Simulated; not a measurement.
**CsPbCl3, response to strain**

Consider CsPbCl₃ in the cubic perovskite structure (space group Pm-3m, No. 221; a = 5.521 Å). Axes: x, y, z lie along the cube axes.

Strains are applied to the cell and any free atomic positions relax.

Level of theory: LDA (PAW, without spin-orbit coupling).

Notes on the quantities. energy relative to the base: free energy F.

```csv
variant,electron mass,volume per atom,energy relative to the base,hole mass
base,–,33.65 Å³,0 meV/atom,0.14 mₑ (at R)
uniaxial strain ε_zz = +0.60 %,"0.094 mₑ along z, 0.75 mₑ across (at R)",33.86 Å³,+0.3 meV/atom,0.15 mₑ (at R)
uniaxial strain ε_zz = +1.20 %,"0.096 mₑ along z, 0.75 mₑ across (at R)",34.06 Å³,+1.0 meV/atom,"0.16 mₑ along z, 0.15 mₑ across (at R)"
uniaxial strain ε_zz = +1.80 %,"0.098 mₑ along z, 0.76 mₑ across (at R)",34.26 Å³,+2.2 meV/atom,"0.16 mₑ along z, 0.15 mₑ across (at R)"
uniaxial strain ε_zz = +2.40 %,"0.10 mₑ along z, 0.76 mₑ across (at R)",34.46 Å³,+3.9 meV/atom,"0.17 mₑ along z, 0.15 mₑ across (at R)"
uniaxial strain ε_zz = +3.00 %,"0.10 mₑ along z, 0.76 mₑ across (at R)",34.66 Å³,+6.0 meV/atom,"0.18 mₑ along z, 0.15 mₑ across (at R)"
```

With Pb present, leaving out spin-orbit coupling can change the band edges. The levels and masses belong to the bands next to the band gap. Masses are band curvatures over ±0.01 Å⁻¹ around the edge. No phonon test of stability was made. Many cubic perovskites are stable only at high temperature; tilts and polar distortions were not tested. This is not the structure that CsPbCl3 has at room temperature and ambient pressure.
